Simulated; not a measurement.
# A 2x1 cell of the 1x1 (110) surface of zinc-blende InP (cut with top plane In + P), relaxed from a rattled start

Host crystal: zinc-blende InP, with a band gap (PBE, scalar-relativistic without spin-orbit coupling).

Calculation: PBE (plane waves to 420 eV, PAW).

Slab: 20 atoms, 8.9 Å thick at the start (thin: gaps and levels are the slab's own); k 3x4x1, smearing 0.01 eV, dipole-corrected; 8 atoms held, the rest relaxed; no symmetry held; no spin, no spin-orbit, no U.

energy released by undoing the rattle (random shifts of up to 0.16 Å from the already relaxed slab; not the surface's relaxation energy from the bulk cut): 0.41 eV
energy gained against the symmetric clean supercell: 0.000 eV
cost: roughly 7 core-minutes
